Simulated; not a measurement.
Starting geometry of a relaxation of a model of amorphous Hf₂₇O₄₅N₆, as a machine-learned potential (CHGNet) left it. It is a model cell: composition and starting density were chosen by hand, and all elements were melted together.

```xyz
78
Lattice="10.0174 0.0000 0.0000 0.0000 10.0174 0.0000 0.0000 0.0000 10.0174" Properties=species:S:1:pos:R:3 pbc="T T T"
Hf     3.2427     6.1427     0.7146
Hf     4.0534     9.3190     1.2397
Hf     0.9816     6.9807     7.5721
Hf     3.3189     0.2409     7.2360
Hf     2.5406     3.5237     6.4311
Hf     6.1156     4.0901     8.5662
Hf     7.5937     0.3212     2.5465
Hf     1.6513     3.8098     3.0676
Hf     9.2289     4.5014     6.6361
Hf     9.9923     1.5671     5.2594
Hf     9.5023     7.3961     0.6225
Hf     2.6855     2.2352     0.1299
Hf     5.7210     8.8976     4.8761
Hf     6.1971     2.3065     5.6020
Hf     4.2542     6.6583     7.4587
Hf     8.1111     4.0758     3.5575
Hf     7.3497     7.6651     7.7064
Hf     0.8970     9.6904     2.4112
Hf     5.5758     3.1912     1.7710
Hf     9.0155     3.6822     0.2255
Hf     2.4572     7.4178     4.7090
Hf     8.6393     7.2904     4.1304
Hf     9.4666     0.5273     9.0464
Hf     6.4988     6.2437     1.2625
Hf     6.2293     0.8495     9.1913
Hf     4.4047     5.0419     4.4243
Hf     3.3018     1.1358     4.0416
O      4.7632     3.8410     6.3189
O      2.5884     6.7176     8.8628
O      9.3627     0.2705     3.7662
O      9.0158     6.4879     7.5099
O      2.6060     8.3415     6.8034
O      9.6966     3.7032     2.3296
O      2.2270     0.4236     0.9720
O      3.0075     5.6295     6.1306
O      6.0411     3.7911     3.9892
O      2.4889     5.7449     3.4462
O      9.8814     5.5267     0.2169
O      4.1928     0.1379     9.1689
O      5.3303     8.3791     7.3666
O      2.0795     1.3654     5.8692
O      1.0497     4.8140     7.4322
O      7.3509     2.3818     2.3412
O      7.6187     7.2951     9.9345
O      7.1012     8.4648     3.2423
O      6.2431     5.9249     7.5251
O      8.4973     5.4777     5.0468
O      2.8584     2.2563     8.1089
O      2.4263     7.9201     1.4033
O      7.6415     9.5857     8.4642
O      2.4232     4.0660     1.1167
O      4.5439     5.3389     9.2076
O      9.7729     0.9111     7.1214
O      4.8150     5.1309     2.1381
O      8.2371     3.9811     8.2803
O      0.5732     2.2339     9.7983
O      6.2741     2.1612     7.6134
O      5.0148     2.6608     9.8736
O      4.8548     7.4910     0.8617
O      0.7342     3.5705     5.2139
O      0.2427     8.4013     9.0001
O     10.0007     7.7833     2.6258
O      4.4575     9.5169     3.1947
O      9.2478     9.7319     1.1074
O      1.3925     1.6878     3.2379
O      6.6861     0.7585     4.3345
O      8.0224     1.7730     9.7556
O      0.5948     7.2087     5.4894
O      6.1037     0.1248     1.0803
O      2.0897     9.2875     4.0215
O      7.5225     8.1549     5.7306
O      4.0005     1.9223     2.1080
N      3.2110     3.3076     4.3618
N      7.8931     5.9890     2.6676
N      8.2751     2.8430     5.3971
N      4.5961     0.6295     5.7333
N      6.9454     4.3729     0.4871
N      4.5709     7.1346     4.9553
```

Calculation: PBE, scalar-relativistic without spin-orbit coupling (plane waves to 420 eV, PAW). Sampling: the zone centre alone; Fermi-Dirac width 0.02 eV; no spin polarisation. The cell may change its volume and shape.

Bonds are counted up to Hf-Hf 3.34 Å, Hf-O 2.82 Å, Hf-N 2.62 Å, O-O 1.58 Å, O-N 1.64 Å, N-N 1.70 Å. Two cations that share two anions don't count as bonded, nor two that share one unless they lie closer than Hf-Hf 3.25 Å.

Task: What does the relaxation do?

Result: The energy falls by 14 meV/atom in 14 steps, and the largest force component goes from 0.56 to 0.022 eV/Å. Self-consistency was reached. The volume changes by -2.9 %, to 975.9 Å³ (the energy change holds a step of up to some meV/atom where a fresh plane-wave basis is taken at the new cell). Stress components of up to 0.0 GPa stay. Mean coordination at one set of cut-offs (metal atoms count anions alone where O, N, F or Cl are present): Hf 6.26 to 6.44, O 3.24 to 3.33, N 3.83 to 4.00.

Task: Which 12 atoms move most, and how (Å, apart from the cell's own change and a common shift)?

Result: 
```
atom     dx     dy     dz
----  -----  -----  -----
N74    0.27   0.16  -0.17
Hf11  -0.11  -0.18   0.19
O62    0.24  -0.08   0.10
O49    0.09   0.05   0.21
O30   -0.03  -0.21   0.08
O72   -0.02  -0.16  -0.14
O38    0.18  -0.04  -0.06
O34   -0.09  -0.09  -0.15
O35   -0.17   0.07   0.03
Hf22   0.10   0.13   0.04
O42   -0.05  -0.12   0.08
O28   -0.05   0.12   0.07
```
